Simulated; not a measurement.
Start from Cs$_{2}$NaBiF$_{6}$ (space group Fm-3m, No. 225; a = 9.3522 Å).

(Cell as relaxed with PBE.)

Levels (PAW): PBE (420 eV, scalar-relativistic without spin-orbit coupling); PBEsol (420 eV, no SOC).

Each level relaxes its own structure.

| base | PBE | PBEsol |
|---|---|---|
| volume per atom | 20.45 Å³ | 19.17 Å³ |
| lattice parameter a | 9.352 Å | 9.154 Å |
| band gap | 5.03 eV | 4.96 eV |

Now apply this change: a negative pressure, −1 GPa.

```csv
quantity,PBE,PBEsol
band gap,5.00 eV,4.95 eV
shift of the gap caused by the change,-0.04 eV,-0.01 eV
lattice parameter a,9.473 Å,9.253 Å
```

PBE's band gap lies 0.05 eV above PBEsol's; PBE's shift of the gap caused by the change lies 0.03 eV below PBEsol's; PBE's lattice parameter a lies 0.220 Å above PBEsol's (2.4 %). Neither level is exact; PBEsol is the comparison here, not a measurement.

With Bi present, leaving out spin-orbit coupling can change the band edges. Load acts through the strain it causes; cell and atoms are relaxed under it. Stability against distortions was not tested.
